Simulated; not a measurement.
Take BaZrO$_{3}$ in the cubic perovskite structure (space group Pm-3m, No. 221; a = 4.227 Å) as the base.

The values are results of PBE, no spin-orbit coupling, not measurements.

Before the change:

- Smallest direct gap = 3.40 eV

Now apply this change: the cell is scaled by 0.9820 in all directions, atoms relaxed at fixed cell.

Task: Estimate the effect on the mean gap deformation potential ΔEg/Δln V (Eg being the fundamental gap, indirect from R to Γ), energy relative to the base and smallest direct gap.

Result: The mean gap deformation potential ΔEg/Δln V comes out as -2.3 eV, as the indirect gap grows from 3.18 eV to 3.31 eV; the energy increases by 22 meV/atom; the smallest direct gap grows by 0.06 eV, from 3.40 eV to 3.46 eV.

The changed cell carries an imposed strain. Stability against distortions was not tested.
